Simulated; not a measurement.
Subject: the energy of one form of HC over another, both molecular crystals of cyclooctatetraene, C8H8. The value is E(A) − E(B), in meV per atom.

A: HC (P-1), 32 atoms in the cell; this is a structure built by hand that this text hasn't matched to a measured one, k-point mesh 6×6×4 on the run's own vectors.
```xyz
32
Lattice="6.0784 0.0112 -0.0062 2.2146 5.6623 -0.0182 1.9659 1.3829 8.7543" Properties=species:S:1:pos:R:3 pbc="T T T"
C      7.0645     2.4105     3.4950
C      2.1151     2.0174     2.8805
C      2.4942     2.2726     1.4852
C      2.5500     3.4607     0.8600
C      2.2457     4.7784     1.4255
C      7.1935     5.1729     2.0378
C      6.0032     4.3598     2.3002
C      5.9486     3.1699     2.9236
H      6.9191     2.0685     4.5238
H      2.8014     1.3827     3.4521
H      2.8379     1.4005     0.9178
H      4.8903     4.8509     8.5865
H      2.9877     5.5581     1.2283
H      4.8964     0.5689     2.3228
H      5.0477     4.8197     2.0290
H      4.9522     2.7623     3.1200
C      3.1943     4.6459     5.2348
C      8.1438     5.0390     5.8493
C      7.7646     4.7838     7.2447
C      7.7088     3.5957     7.8698
C      8.0132     2.2781     7.3044
C      3.0653     1.8835     6.6920
C      4.2557     2.6966     6.4297
C      4.3103     3.8865     5.8062
H      3.3398     4.9879     4.2060
H      7.4574     5.6737     5.2777
H      7.4210     5.6559     7.8120
H      5.3685     2.2055     0.1433
H      7.2712     1.4983     7.5016
H      5.3625     6.4875     6.4070
H      5.2112     2.2367     6.7008
H      5.3067     4.2942     5.6098
```

B: HC (Aea2), 32 atoms in the cell; this is a structure built by hand that this text hasn't matched to a measured one, k-point mesh 5×5×5 on the run's own vectors.
```yaml
crystal:
  lattice:
    - [0.00000, 3.74905, 5.38241]
    - [0.00000, 3.74905, -5.38241]
    - [-7.49301, 0.00000, 0.00000]
  atoms:
    - { symbol: C, position: [0.23586, 0.57198, 0.01894] }
    - { symbol: C, position: [0.05441, 0.56670, 0.10525] }
    - { symbol: C, position: [0.00530, 0.75130, 0.17954] }
    - { symbol: C, position: [0.00990, 0.93294, 0.09361] }
    - { symbol: C, position: [0.06706, 0.99010, 0.90639] }
    - { symbol: C, position: [0.24870, 0.99470, 0.82046] }
    - { symbol: C, position: [0.43330, 0.94559, 0.89475] }
    - { symbol: C, position: [0.42802, 0.76414, 0.98106] }
    - { symbol: H, position: [0.25004, 0.41618, 0.98108] }
    - { symbol: H, position: [0.93254, 0.40753, 0.13435] }
    - { symbol: H, position: [0.94252, 0.72791, 0.31613] }
    - { symbol: H, position: [0.95033, 0.04546, 0.16683] }
    - { symbol: H, position: [0.95454, 0.04967, 0.83317] }
    - { symbol: H, position: [0.27209, 0.05748, 0.68387] }
    - { symbol: H, position: [0.59247, 0.06746, 0.86565] }
    - { symbol: H, position: [0.58382, 0.74996, 0.01892] }
    - { symbol: C, position: [0.92802, 0.26414, 0.51894] }
    - { symbol: C, position: [0.93330, 0.44559, 0.60525] }
    - { symbol: C, position: [0.74870, 0.49470, 0.67954] }
    - { symbol: C, position: [0.56706, 0.49010, 0.59361] }
    - { symbol: C, position: [0.50990, 0.43294, 0.40639] }
    - { symbol: C, position: [0.50530, 0.25130, 0.32046] }
    - { symbol: C, position: [0.55441, 0.06670, 0.39475] }
    - { symbol: C, position: [0.73586, 0.07198, 0.48106] }
    - { symbol: H, position: [0.08382, 0.24996, 0.48108] }
    - { symbol: H, position: [0.09247, 0.56746, 0.63435] }
    - { symbol: H, position: [0.77209, 0.55748, 0.81613] }
    - { symbol: H, position: [0.45454, 0.54967, 0.66683] }
    - { symbol: H, position: [0.45033, 0.54546, 0.33317] }
    - { symbol: H, position: [0.44252, 0.22791, 0.18387] }
    - { symbol: H, position: [0.43254, 0.90753, 0.36565] }
    - { symbol: H, position: [0.75004, 0.91618, 0.51892] }
```

Computed with an electronic-structure code (plane waves, PAW), the program's default PAW set, cutoff 420 eV, 500 eV for r2SCAN. The structures are at rest with PBE+D3(BJ); other levels are single points on them. HSE06 runs on coarser k-point meshes, mended by the PBE difference between the two meshes. Neutral cells; Fermi-Dirac smearing of at most 0.05 eV in the solids, energies taken to zero width. The lattices are those relaxed with PBE+D3(BJ), so at other levels the solids can be strained, which adds to the spread. Larger cells are relaxed from a start prepared with the learned potential CHGNet, on a coarser mesh till forces fall under 0.03 eV/Å, which some starts already meet. A dispersion term (D3(BJ), or D4 for r2SCAN) was computed beside these levels and is taken off wherever the name lacks it. Nuclei at rest; no vibrational terms. No structure search was made; lower ones may exist.

Question: Give the value at the level r2SCAN.

Answer: 3 meV/atom for A less B, so B is the lower.

Question: What do the other levels give, and how wide is the spread?

Answer: 
```json
[
 {"Level": "PBE", "value (meV/atom)": "4", "less r2SCAN": "1"},
 {"Level": "PBE+D3(BJ)", "value (meV/atom)": "4", "less r2SCAN": "1"},
 {"Level": "HSE06", "value (meV/atom)": "4", "less r2SCAN": "1"}
]
```

The levels shown span only 1 meV/atom, too little to tell them apart.

The program is a first-principles code.
